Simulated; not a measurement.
Consider GaSe in the beta-GaS type structure (space group P6_3/mmc, No. 194; a = 3.705 Å, c = 15.508 Å; layered, stacked along the Cartesian z axis).

The values are results of Kohn–Sham DFT with the PBEsol-D3(BJ) functional, run with PAW and 420 eV plane waves, no spin-orbit coupling, not measurements.

One change was made to it. Results:

The shortest interatomic distance shrinks by 9.8 pm, from 241.2 pm to 231.4 pm; the band gap rises by 0.47 eV, from 0.82 eV to 1.29 eV.

What was done to the base?
A. Ga → As
B. Se → S
C. Ga → Ge

B, Se → S. The shortest distance is the Ga–Ga bond in GaSe but the Ga–S bond in GaS; the Ga–Ga bond itself hardly changes. For comparison, the band gap in the other runs: Ga → As gives zero; Ga → Ge gives zero.

Stability against distortions was not tested. As relaxed here, AsSe and GeSe are hypothetical phases, not in the database extracts checked. All final runs are without spin polarisation. AsSe and GeSe changed shape or symmetry markedly on relaxing and may have left the parent's structure type. Gaps under 0.05 eV, about the width of the smearing, are given as zero. The zero or small gap of GeSe can change with the level of theory.
